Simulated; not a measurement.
Take GaP in the zinc blende structure (space group F-43m, No. 216; a = 5.5060 Å) as the base.

Method: Kohn–Sham DFT with the PBE functional, run with PAW and 420 eV plane waves, no spin-orbit coupling.

Base values:

- Hole mass = 0.098, 0.40, 0.40 mₑ (at Γ)
- Lattice parameter a = 5.506 Å
- Band gap = 1.58 eV (direct at Γ in this PBE calculation; real GaP has an indirect gap, with its conduction band minimum near X)
- Electron mass = 0.10 mₑ (at Γ)

One thing is altered: full substitution P → N; the structure is relaxed again.

Tabulated Pauling electronegativity and covalent radius: P 2.19, 1.07 Å; N 3.04, 0.71 Å.

Q: What happens to the hole mass, lattice parameter a, band gap and electron mass?

A: The hole mass (degenerate bands, along [100]) becomes 0.14, 0.90, 0.90 mₑ (at Γ) (base: 0.098, 0.40, 0.40 mₑ (at Γ)); the lattice parameter a decreases by 0.958 Å (5.506 Å → 4.548 Å); the band gap drops by 0.04 eV, from 1.58 eV to 1.54 eV (a failure of PBE, which underestimates both gaps: measured, zinc blende GaN has a clearly wider gap than GaP); the electron mass becomes 0.14 mₑ (at Γ) (base: 0.10 mₑ (at Γ)).

Masses are band curvatures over ±0.01 Å⁻¹ around the edge. Stability against distortions was not tested. This is not the structure that GaN has at room temperature and ambient pressure.
